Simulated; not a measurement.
Worked example: self-consistent single point of YbPb3 (Pm-3m, 4 atoms in the cell) in the unnamed code

Method of the run: PBEsol, default PAW files made with PBE (plane waves; the unnamed code).

This input was run:

Unnamed-code input:
```yaml
# YbPb3
crystal:
  lattice:
    - [4.859000, 0.000000, 0.000000]
    - [0.000000, 4.859000, 0.000000]
    - [0.000000, 0.000000, 4.859000]
  atoms:
    - { symbol: Pb, position: [0.000000, 0.500000, 0.500000] }
    - { symbol: Pb, position: [0.500000, 0.000000, 0.500000] }
    - { symbol: Pb, position: [0.500000, 0.500000, 0.000000] }
    - { symbol: Yb, position: [0.000000, 0.000000, 0.000000], spin: 1.0 }
basis:
  ecutwfc: 420.0 eV
kpoints:
  mp_grid: { grid: [9, 9, 9] }
hamiltonian:
  xc: pbesol
  pseudopotentials: { kind: paw }
magnetization:
  spin_polarized: true
scf:
  occupations: { method: methfessel_paxton, width: 0.136 eV }
output:
  forces: true
  eigenvalues: true
  stress: true
```

Output, abridged:

```
WARN where an SCF of this run starts from atoms to list the orders of its open shells, Yb (site 3, from 0) starts with 0.44 μB on its 4f shell and 0.44 μB on …
WARN dft: RAYON_NUM_THREADS=1 ignored (pool sized by the plan → 1); use --threads N
Pseudopotentials: kind: paw
Pseudopotential: Pb, paw, valence charge 14
Pseudopotential: Yb, paw, valence charge 24
Crystal: 4 atoms, lattice volume = 114.720 Å³
Basis set: ecut = 420 eV, 2205 PW (Γ), exchange–correlation on 72×72×72 points (8 copies of the dense FFT grid, shifted against one another)
Bands: 41, of which v1, the nominal top of the filled ones, is band 33 counted from 1 (32 counted from 0)
Symmetry: 48 space group operations
Space group: Pm-3m (ITA 221), of the structure as read, at distance tolerance 4.9e-5 Å
Magnetic group: BNS 221.92 (UNI 1594), of the structure as read, at distance tolerance 4.9e-5 Å
k-points: 35 of 729
PAW frozen core: Pb, regenerated for the run's functional, and the local potential with it
PAW frozen core: Yb, regenerated for the run's functional, and the local potential with it
Initial density: superposition of atomic densities (chi_scale 0.1, normalization cell)
Starting moments: Σ|m| = 1 μB on 1 of 4 sites
Initial wavefunctions: pseudopotential atomic-orbital guess
Eigensolver: davidson
Functional: x = pbesol(κ = 0.804, μ = 0.12345679012345678), c = pbesol(β = 0.046)
iter 1 solved again at ethr=4.76e-4 eV; its pass at ethr=3.10e-3 eV (dr2=3.14e-1 eV) is discarded
SCF iter   1: F=—  HF=-48942.769640 eV  |F-HF|=—  |Δ(HF+E_count)|=         —  Δρ=2.11e-2 (↑2.11e-2 ↓1.50e-2)  dr2=3.18e-1  dr2_m=2.94e-1  M=0.143 μB ∫|m|=0.163 μB  β_m=0.30  ethr=4.76e-4  ⟨swp⟩=1.2  Hψ=16073  notcnv=0
Mixer restart at iter 1: flushing history
all-band conjugate gradients solve this SCF's bands
preconditioner: auto → Kerker (q_TF=auto, 2.488 Å⁻¹)
spin=Collinear: Kerker preconditioning applied to the charge; magnetization (m = ρ↑ − ρ↓) channel mixes plain (no charge-response kernel on spin).
SCF iter   2: F=—  HF=-48942.710918 eV  |F-HF|=—  |Δ(HF+E_count)|=   5.87e-2  Δρ=1.47e-2 (↑1.47e-2 ↓1.35e-2)  dr2=1.60e-1  dr2_m=1.81e-1  M=0.101 μB ∫|m|=0.117 μB  β_m=0.65  ethr=4.76e-4  ⟨swp⟩=2.2  Hψ=4283  notcnv=0
   [... lines left out ...]
SCF iter  11: F=—  HF=-48942.756149 eV  |F-HF|=—  |Δ(HF+E_count)|=   4.83e-5  S|Δr|=    0.00e0  Δρ=7.31e-5 (↑7.15e-5 ↓7.31e-5)  dr2=2.51e-5  dr2_m=6.92e-10  M=-0.000 μB ∫|m|=0.000 μB  β_m=0.44  ethr=6.87e-9  ⟨swp⟩=3.0  Hψ=5590  notcnv=0  defer=150
SCF iter  12: F=—  HF=-48942.756147 eV  |F-HF|=—  |Δ(HF+E_count)|=   2.47e-6  S|Δr|=    0.00e0  Δρ=4.42e-6 (↑4.33e-6 ↓4.42e-6)  dr2=3.58e-7  dr2_m=8.75e-11  M=-0.000 μB ∫|m|=0.000 μB  β_m=0.72  ethr=6.87e-9  ⟨swp⟩=2.0  Hψ=3537  notcnv=0  defer=150
SCF iter  13: F=—  HF=-48942.756147 eV  |F-HF|=—  |Δ(HF+E_count)|=   2.99e-8  S|Δr|=    0.00e0  Δρ=9.39e-6 (↑9.38e-6 ↓9.39e-6)  dr2=4.03e-7  dr2_m=1.32e-12  M=-0.000 μB ∫|m|=0.000 μB  β_m=0.72  ethr=5.42e-10  ⟨swp⟩=2.1  Hψ=4998  notcnv=0  defer=150
SCF iter  14: F=-48942.756147 eV  HF=-48942.756147 eV  |F-HF|=5.20e-9  |Δ(HF+E_count)|=   5.64e-8  S|Δr|=    0.00e0  Δρ=1.38e-6 (↑1.38e-6 ↓1.32e-6)  dr2=5.90e-9  dr2_m=1.28e-12  M=0.000 μB ∫|m|=0.000 μB  ethr=1.52e-10  ⟨swp⟩=10.3  Hψ=15824  notcnv=0
SCF 1 converged in 14 iterations: F = -48942.756147 eV  dr2 = 5.90e-9
WARN: the starting moments were not kept: the SCF closed with an absolute magnetisation of 6.6e-7 μB, where they sum to 1 μB in size (1 site) …
Stability not checked (fill_not_monotonic)
SCF converged after 14 iterations
Magnetization: 0.0000 μB (33.0000 up, 33.0000 down)
Absolute magnetization: 0.0000 μB (∫|ρ↑−ρ↓|, with the PAW one-centre terms)
Spin contamination: 0.0000 ħ² per cell (⟨S²⟩ above its minimum at these occupations)
Per-site moments (μB) at R_I (Å): [(4.3801757880121624e-8, 1.4172806380364917), (4.380175815406025e-8, 1.4172806380364917), (4.38017578193954e-8, 1.4172806380364917), (-1.6490548189816378e-7, 1.4172806380364917)]
Free energy (F): -48942.756147 eV
Harris-Foulkes:  -48942.756147 eV  (|F-HF|=5.20e-9)
Internal energy: -48942.755555 eV  (E = F + TS)
E sigma→0 (E₀):  -48942.755999 eV
Entropy (-TS):   -0.000591 eV (-0.148 meV/atom)
Fermi energy:    12.116320 eV
--- Per-component energies (eV) ---
  E_band       = -27.274867
  E_kinetic    = 1226.634719
  E_local      = -9245.005506  (includes V_loc(G=0)·N_el)
  E_nonlocal   = 1609.532482
  E_hartree    = 3940.702153
  E_xc         = -819.722439
  E_vxc        = -602.189004  (∫ρ·V_xc dr)
  E_paw        = -38007.385623  (= ΣΔE_a)
  E_vpaw       = -897.646969  (= ΣTr[D̂ρ^β])
  E_aug_tail   = 0.000144  (compensation charges beyond the density's cutoff)
   [... lines left out ...]
--- Stress (GPa, compression-positive) ---
       -1.262048       0.000000      -0.000000
        0.000000      -1.262048       0.000000
        0.000000       0.000000      -1.262048
  P = ⅓ Tr σ = -1.2620 GPa (-12.620 kbar)
  The stress holds the Pulay correction. Without it, at fixed plane waves, as pw.x and ABINIT print it: P = -1.2908 GPa
--- Band table (eV; the first three rows and the last of 70) ---
  k-point 0 ↑: bands = ["-39.5541", "-11.9324", "-11.9324", "-11.9324", "-4.9605", "-4.9605", "-4.9605", "-4.9474", "-4.7883", "-4.7883", "-4.6823", "-4.6823", "-4.6823", "-4.6220", "-4.6220", "-4.4897", "-4.4702", "-4.4702", "-4.4702", "0.7020", [...]
  k-point 1 ↑: bands = ["-39.5541", "-11.9344", "-11.9326", "-11.9326", "-4.9581", "-4.9473", "-4.9473", "-4.9378", "-4.7862", "-4.7797", "-4.6847", "-4.6815", "-4.6815", "-4.6293", "-4.6218", "-4.4967", "-4.4858", "-4.4858", "-4.4702", "0.7832", [...]
  k-point 2 ↑: bands = ["-39.5540", "-11.9395", "-11.9331", "-11.9331", "-4.9521", "-4.9110", "-4.9091", "-4.9091", "-4.7807", "-4.7557", "-4.6908", "-4.6796", "-4.6796", "-4.6504", "-4.6214", "-4.5296", "-4.5296", "-4.5169", "-4.4702", "1.0229", [...]
  k-point 34 ↓: bands = ["-39.5538", "-11.9422", "-11.9418", "-11.9418", "-4.8629", "-4.8528", "-4.8528", "-4.8376", "-4.8086", "-4.8086", "-4.7996", "-4.6695", "-4.6601", "-4.6601", "-4.6418", "-4.6418", "-4.5051", "-4.5051", "-4.4950", "3.6426", [...]
```

The run converged in 14 iterations.

The starting cell comes from a database of published, mostly measured structures (it also holds non-ambient and calculated ones), without a prior relaxation at this level. Spin-orbit coupling is off. The starting moments vanished: the run ended non-magnetic, which need not be the lowest state. The program warned that a starting moment was not kept. The unnamed code's pressure includes its estimate of the finite-basis (Pulay) stress.
